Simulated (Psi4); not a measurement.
Psi4 1.11, MP2/cc-pvdz, freeze_core True: O[Si](O)(O)c1cc[c]([Ge]([Cl])([Cl])[Cl])cc1, 21 atoms. The geometry is a generated start, not checked to be a minimum at this level.

```
Item                                             Result
-----------------------  ------------------------------
task                                             energy
method                                              mp2
basis                                           cc-pvdz
freeze_core                                        true
scf_type                                   df (default)
guess                    auto, which took SAD (default)
diis_max_vecs                              10 (default)
scf_initial_accelerator                 adiis (default)
e_convergence                           1e-08 (default)
d_convergence                           1e-08 (default)
basis functions                                     260
```

On 4 threads. Build: conda-forge: OpenMP (LLVM), MKL, Libint2. Each setting ran once; only counts and results are compared.

Values of memory tried: 8 GB, 4 GB, 2 GB, 1 GB, 0.5 GB, 0.3 GB.

Task: Which of these memory settings still run, and by which path?

Result: It runs down to 0.3 GB, the lowest tried, with the same result. At 8 GB: SCF: fitted integrals in core. From 0.3 GB down: SCF: fitted integrals on disk.

| memory | path | peak memory |
|---|---|---|
| 8 GB | SCF: fitted integrals in core | 1.3 GiB |
| 4 GB | SCF: fitted integrals in core | 1.3 GiB |
| 2 GB | SCF: fitted integrals in core | 1.3 GiB |
| 1 GB | SCF: fitted integrals in core | 1.3 GiB |
| 0.5 GB | SCF: fitted integrals in core | 1.1 GiB |
| 0.3 GB | SCF: fitted integrals on disk | 0.85 GiB |

Peak memory is the kernel's count for the largest process, libraries included and scratch files not. The peak passes the setting at 1 GB, 0.5 GB, 0.3 GB: it is no hard cap.
